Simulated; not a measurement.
Start of a relaxation of (ZnSe)7/(CuI)7 zinc blende (110) superlattice on CuI:

```yaml
crystal:
  lattice:
    - [4.29921, 0.00000, 0.00000]
    - [0.00000, 6.08000, 0.00000]
    - [0.00000, 0.00000, 28.66399]
  atoms:
    - { symbol: Zn, position: [0.00000, 0.00000, 0.00000] }
    - { symbol: Se, position: [0.50000, 0.25000, 0.00000] }
    - { symbol: Zn, position: [0.50000, 0.50000, 0.06786] }
    - { symbol: Se, position: [0.00000, 0.75000, 0.06786] }
    - { symbol: Zn, position: [0.00000, 0.00000, 0.13573] }
    - { symbol: Se, position: [0.50000, 0.25000, 0.13573] }
    - { symbol: Zn, position: [0.50000, 0.50000, 0.20359] }
    - { symbol: Se, position: [0.00000, 0.75000, 0.20359] }
    - { symbol: Zn, position: [0.00000, 0.00000, 0.27146] }
    - { symbol: Se, position: [0.50000, 0.25000, 0.27146] }
    - { symbol: Zn, position: [0.50000, 0.50000, 0.33932] }
    - { symbol: Se, position: [0.00000, 0.75000, 0.33932] }
    - { symbol: Zn, position: [0.00000, 0.00000, 0.40718] }
    - { symbol: Se, position: [0.50000, 0.25000, 0.40718] }
    - { symbol: Cu, position: [0.50000, 0.50000, 0.47861] }
    - { symbol: I, position: [0.00000, 0.75000, 0.47861] }
    - { symbol: Cu, position: [0.00000, 0.00000, 0.55361] }
    - { symbol: I, position: [0.50000, 0.25000, 0.55361] }
    - { symbol: Cu, position: [0.50000, 0.50000, 0.62860] }
    - { symbol: I, position: [0.00000, 0.75000, 0.62860] }
    - { symbol: Cu, position: [0.00000, 0.00000, 0.70359] }
    - { symbol: I, position: [0.50000, 0.25000, 0.70359] }
    - { symbol: Cu, position: [0.50000, 0.50000, 0.77858] }
    - { symbol: I, position: [0.00000, 0.75000, 0.77858] }
    - { symbol: Cu, position: [0.00000, 0.00000, 0.85358] }
    - { symbol: I, position: [0.50000, 0.25000, 0.85358] }
    - { symbol: Cu, position: [0.50000, 0.50000, 0.92857] }
    - { symbol: I, position: [0.00000, 0.75000, 0.92857] }
```

Level of theory: PBE (plane waves to 420 eV, PAW). No spin–orbit coupling. Its k-point mesh 6×4×1, Fermi–Dirac width 0.01 eV.

Held fixed: cell quantities a, b, angles; free forces relaxed under 0.02 eV/Å.

Q: What does it relax into, and how much energy is released?

A: The energy falls by 0.506 eV, and the end has space group Pmm2, which the start had and the run cannot lower.

```yaml
crystal:
  lattice:
    - [4.29921, 0.00000, 0.00000]
    - [0.00000, 6.08000, 0.00000]
    - [0.00000, 0.00000, 28.79342]
  atoms:
    - { symbol: Zn, position: [0.00000, 0.02604, 0.00503] }
    - { symbol: Se, position: [0.50000, 0.24612, 0.99885] }
    - { symbol: Zn, position: [0.50000, 0.50204, 0.06691] }
    - { symbol: Se, position: [0.00000, 0.74178, 0.06741] }
    - { symbol: Zn, position: [0.00000, 0.00143, 0.13570] }
    - { symbol: Se, position: [0.50000, 0.24253, 0.13539] }
    - { symbol: Zn, position: [0.50000, 0.50052, 0.20359] }
    - { symbol: Se, position: [0.00000, 0.74195, 0.20359] }
    - { symbol: Zn, position: [0.00000, 0.00143, 0.27148] }
    - { symbol: Se, position: [0.50000, 0.24253, 0.27180] }
    - { symbol: Zn, position: [0.50000, 0.50204, 0.34028] }
    - { symbol: Se, position: [0.00000, 0.74178, 0.33977] }
    - { symbol: Zn, position: [0.00000, 0.02604, 0.40215] }
    - { symbol: Se, position: [0.50000, 0.24612, 0.40833] }
    - { symbol: Cu, position: [0.50000, 0.48103, 0.47477] }
    - { symbol: I, position: [0.00000, 0.74707, 0.48044] }
    - { symbol: Cu, position: [0.00000, 0.00334, 0.55454] }
    - { symbol: I, position: [0.50000, 0.25360, 0.55402] }
    - { symbol: Cu, position: [0.50000, 0.50251, 0.62878] }
    - { symbol: I, position: [0.00000, 0.75291, 0.62906] }
    - { symbol: Cu, position: [0.00000, 0.00345, 0.70359] }
    - { symbol: I, position: [0.50000, 0.25326, 0.70359] }
    - { symbol: Cu, position: [0.50000, 0.50251, 0.77840] }
    - { symbol: I, position: [0.00000, 0.75291, 0.77813] }
    - { symbol: Cu, position: [0.00000, 0.00334, 0.85264] }
    - { symbol: I, position: [0.50000, 0.25360, 0.85317] }
    - { symbol: Cu, position: [0.50000, 0.48103, 0.93242] }
    - { symbol: I, position: [0.00000, 0.74707, 0.92674] }
```
